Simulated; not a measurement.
Start from MoSe2 in the 2H-MoS2 type structure (space group P6_3/mmc, No. 194; a = 3.3054 Å, c = 13.0957 Å; layered, stacked along the Cartesian z axis).

All numbers come from r2SCAN+rVV10, no SOC.

For the base:

* **Lattice parameter a**: 3.305 Å
* **Smallest direct gap**: 1.49 eV

The change: cell and atoms relaxed at a pressure of 1.8 GPa.

### Question
What happens to the lattice parameter a?

### Answer
The lattice parameter a drops by 0.019 Å, from 3.305 Å to 3.286 Å.

### Question
How does this affect the smallest direct gap?

### Answer
The smallest direct gap rises by 0.033 eV, from 1.49 eV to 1.53 eV.

Load acts through the strain it causes; cell and atoms are relaxed under it. Stability against distortions was not tested.
